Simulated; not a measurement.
Adsorption energy and surface dipole of F on the 1x1 (111) surface of ScAl3 (cut with top plane 3 Al + Sc), one in a 1x1 cell, started at the site 'bridge Al-Al (span 2.9 Å)', worked from the runs' numbers; total energies count from the potentials' own zero.

Host crystal: ScAl3, a metal or without a clear band gap (PBE).

Method: RPBE, at the PBE geometry (plane waves to 420 eV, PAW).

Set-up: 17 atoms, 7.4 Å thick at the start under the adsorbate (thin: gaps and levels are the slab's own); mesh 6x6x1; 0.1 eV smearing; dipole correction on; single point; on the structure that PBE left under its start's symmetry; no spin, no spin-orbit, no U, no dispersion correction. At the end it sits in a hollow, bonded to two Al (2.08 Å) and one Sc (2.17 Å). In PBE it is, or lies within 0.03 eV of, the lowest of the starts that converged; the order may differ at this level.

```tsv
quantity	value
slab with the adsorbate	-15860.580 eV
clean slab, same cell and mesh	-15048.818 eV
reference, ½ F2(g)	-807.793 eV
area of the cell	29.20 Å²
change of the step from the bottom to the top vacuum level	-0.187 eV
```

Problem. What is the adsorption energy against this reference?

Solution. E(slab + adsorbate) − E(slab) − E(reference) = -3.97 eV, so in this state the adsorbate is more stable than in the reference, at a coverage of 3.42 a nm².

Problem. What dipole does adsorption add to the slab along the outward normal (Helmholtz relation, ε₀ = 0.005526 e/(V·Å))?

Solution. p = −ε₀·A·ΔV = 0.030 e·Å = 0.14 D; its positive end points to the vacuum, which lowers the vacuum level.
